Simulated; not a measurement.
**Sensitivity of a calculation on SiS2 (Ibam, 6 atoms in the cell) to its settings**

```yaml
crystal:
  lattice:
    - [-2.82582, 4.82697, 2.72719]
    - [2.82582, -4.82697, 2.72719]
    - [2.82582, 4.82697, -2.72719]
  atoms:
    - { symbol: Si, position: [0.75000, 0.75000, 0.00000] }
    - { symbol: Si, position: [0.25000, 0.25000, 0.00000] }
    - { symbol: S, position: [0.88475, 0.79856, 0.68331] }
    - { symbol: S, position: [0.11525, 0.20144, 0.31669] }
    - { symbol: S, position: [0.61525, 0.29856, 0.91381] }
    - { symbol: S, position: [0.38475, 0.70144, 0.08619] }
```

Base run A: HSE06, default PAW files made with PBE, self-consistent single point.

Its settings: basis.ecutwfc = 420 eV; kpoints.mp_grid.grid = 4 4 4; kpoints.mp_grid.shift = 0.5 0.5 0.5; hamiltonian.xc = hse06; hamiltonian.pseudopotentials = {kind: paw} (the program's default PAW files); scf.occupations.method = fixed.

The starting cell comes from a database of computed structures (which also holds hypothetical and non-ambient phases and stackings), without a prior relaxation at this level. Its lattice was rescaled by a random factor within 2.5 % of one. In the base run, with a pressure of about 4 GPa the cell is away from its equilibrium volume at this level. The program's pressure includes its estimate of the finite-basis (Pulay) stress. The shifted mesh does not hold Γ, so a gap read on it misses any band edge there.

ΔF is the free energy per atom less that of run A. A dash stands where there is no value to compare (another energy zero or no entropy term, no result, no spin, no clean gap, or a mesh too coarse for one). Total energies depend on the potentials, the functional and any Hubbard or dispersion term, so they are compared only between runs that share all of them.

These are the values that this program gave, and no reference. The mesh of run A keeps all 8 symmetry operations of the crystal, that of run E only 4. The gap on the mesh changes with the mesh because each one holds other k-points, so it is not a converged band gap.

```csv
run,change,ΔF (meV/atom),pressure (GPa),largest force (eV/Å),gap on the mesh (eV),k-points
A,base,0.00,4.33,0.820,4.086,17
B,hamiltonian.xc: hse06 → pbe0 [PBE0],–,4.22,0.802,4.828,17
C,kpoints.mp_grid.grid: 4 4 4 → 2 2 2,6.0,4.47,0.905,4.625,4
D,kpoints.mp_grid.grid: 4 4 4 → 3 3 3,-0.25,4.32,0.816,4.321,8
E,kpoints.mp_grid.shift: 0.5 0.5 0.5 → 0 0 0.5,0.00,4.33,0.820,4.204,20
F,scf.convergence.dr2_threshold: default (1e-07 eV) → 0.001 eV,0.00,4.33,0.820,4.086,17
G,scf.mixing.algorithm: default (the program chose MSR1) → anderson,0.00,4.33,0.820,4.086,17
H,scf.mixing.algorithm: default (the program chose MSR1) → anderson; scf.mixing.beta: default → 0.02,0.00,4.33,0.820,4.086,17
I,scf.exx.singularity: default → regularized,–,4.33,0.820,4.086,17
```

Run I against A: The pressure stays at 4.33 GPa, the largest force stays at 0.820 eV/Å and the gap on the mesh stays at 4.086 eV.

Run B against A: The pressure goes from 4.33 to 4.22 GPa, the largest force goes from 0.820 to 0.802 eV/Å and the gap on the mesh goes from 4.086 to 4.828 eV.

Run E against A: The free energy is nearly the same (within 1 meV/atom), the pressure stays at 4.33 GPa, the largest force stays at 0.820 eV/Å and the gap on the mesh goes from 4.086 to 4.204 eV.

Keys are those of the program.
